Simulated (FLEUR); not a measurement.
```
CELL_PARAMETERS angstrom
      0.00000     2.83000     2.83000
      2.83000     0.00000     2.83000
      2.83000     2.83000     0.00000
ATOMIC_POSITIONS crystal
  Al 0.00000 0.00000 0.00000
  As 0.25000 0.25000 0.25000
```

Method: PBE, all-electron FLAPW (FLEUR), scalar-relativistic valence with spin-orbit coupling in second variation run with FLEUR.

The set-up and first iterations of a FLEUR log for AlAs (F-43m, 2 atoms in the cell). The run counts as converged once the density distance falls below 0.00001 me/bohr^3, and may take at most 60 iterations:

```
      Welcome to FLEUR        (www.flapw.de)
      MaX-Release 8.1          (www.max-centre.eu)

 ========== k-point set info ==========
 Selected k-point list: default-1
 k-point list type: mesh
 8 x 8 x 8
 Number of k points: 134

 ------------Calculation Setup---------------------------
           1           2          67         134
 Number of basis functions:          341
 Iteration:     1   Distance:       6.76811640 me/bohr^3
 Iteration:     2   Distance:       6.35745395 me/bohr^3
 Iteration:     3   Distance:       2.30445748 me/bohr^3
 Iteration:     4   Distance:       1.00150647 me/bohr^3
 Iteration:     5   Distance:       0.96558434 me/bohr^3
```

Q: How does the run end?

A: The run ended unconverged after 60 iterations. The density distance stops falling and fluctuates above its threshold, by up to about ten times in the last iterations, though the total energy has long settled to about 1 meV. "Run finished successfully" only says that the program ended normally. The log goes on:

```
   [... 51 lines left out ...]
 Iteration:    57   Distance:       0.00002682 me/bohr^3
 Iteration:    58   Distance:       0.00010199 me/bohr^3
 Iteration:    59   Distance:       0.00005223 me/bohr^3
 Iteration:    60   Distance:       0.00005877 me/bohr^3
 Run finished successfully
 Stop message:
   all done

[file out, last iteration]
             iter=     60
[...]
          total density-effective poten   -3.9905078130E+03
          total charge density-energy d   -1.0252915827E+02
 Updated energy parameters for spin:           1
[...]
 fermi energy and band-weighting factors:
   [... 5 lines left out ...]

[...]
FERMIE:
          first approx. to ef    (T=0)  :   0.184319 htr   (energy of the highest occ. eigenvalue)
          number of occ. states  (T=0)  :       2412
          first approx. to seigv (T=0)  : -21.493009 htr
          sum of weights of occ. states :  18.000000
          sum of semicore charge        :   0.000000 e
FERHIS:  Fermi-Energy by histogram:
          bandgap                     :   0.051893 htr
          charge neutrality (T=0)     :   0.000000    (zero if the highest occ. eigenvalue is "entirely" occupied)
          no eigenvalues within 8 tkb of ef reverts to the t=0 k method.
   [... lines left out ...]
 Direct bandgap for spin            1 :    7.3415649090323276E-002  Htr
 ---->    free energy=                     -2503.9513819055 htr
   [... lines left out ...]
                       FX_TOT= 0.000000 FY_TOT= 0.000000 FZ_TOT= 0.000000
 TOTAL FORCE FOR ATOM TYPE=  2  X=  2.674   Y=  2.674   Z=  2.674
                       FX_TOT= 0.000000 FY_TOT= 0.000000 FZ_TOT= 0.000000
No new postions, force convergence required= 0.00001; max force distance= 0.00000
---->    distance of charge densities for spin  1                 it=   60:     0.000059 me/bohr**3
GENERALIZED ANDERSON MIXING: alpha=   0.05000 History-length=3
     ******* it= 60  is completed********
```

The starting cell has typed, rounded lattice constants, without a prior relaxation at this level. Values depend on the basis (sphere radii, cutoffs, local orbitals), which need not be converged.

The run was DFT, PBE, all-electron FLAPW (FLEUR), scalar-relativistic valence with spin-orbit coupling in second variation. Main settings of its input:

- Kmax = 3.9 1/bohr
- GmaxXC = 15.6 1/bohr
- xcFunctional = pbe
- jspins = 1
- l_soc = T
- mode = hist
- fermiSmearingEnergy = 0.00183747 Htr
- mesh (inpgen div1-3) = 8 8 8
- inpgen gamma flag = true
- Gmax = 15.6 1/bohr
- numbands = 0
- maxIterBroyd = 15
